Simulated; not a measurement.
# PbSe, point defects

Base system: an 8-atom supercell of PbSe in the rock salt structure (space group Fm-3m, No. 225; a = 6.178 Å) at its relaxed geometry.

One neutral defect a cell, atoms relaxed at fixed cell.

Method: r2SCAN, PAW, 500 eV (scalar-relativistic without spin-orbit coupling), earlier PAW set.

```json
[
 {"variant": "perfect supercell", "largest displacement of a host atom from its site in the perfect cell": "–", "pressure": "0.1 GPa"},
 {"variant": "Sn on a Pb site", "largest displacement of a host atom from its site in the perfect cell": "0.17 Å", "pressure": "-0.1 GPa"},
 {"variant": "Se vacancy, symmetric start", "largest displacement of a host atom from its site in the perfect cell": "0.00 Å", "pressure": "-1.6 GPa"},
 {"variant": "H interstitial (started 2.68 Å from the nearest host atom)", "largest displacement of a host atom from its site in the perfect cell": "0.12 Å", "pressure": "0.5 GPa"},
 {"variant": "Pt on a Pb site", "largest displacement of a host atom from its site in the perfect cell": "0.58 Å", "pressure": "0.2 GPa"},
 {"variant": "Se interstitial (started 2.68 Å from the nearest host atom), symmetric start", "largest displacement of a host atom from its site in the perfect cell": "0.24 Å", "pressure": "9.0 GPa"}
]
```

In so small a cell the defect repeats every few ångströms: this is an ordered compound, not a dilute defect. A case with no gap was solved on a k-mesh chosen for an insulator, which is coarse for it. Defects with a symmetric start kept the site's symmetry and may sit on a saddle; the others started slightly shaken. For the Se vacancy this symmetry fixes every atom in place, so its 0.00 Å is forced and doesn't show that the atoms around a vacancy stay put. Starting moments died away, wholly or in part, for Sn on a Pb site, Pt on a Pb site and Se interstitial (started 2.68 Å from the nearest host atom); another magnetic solution may exist.
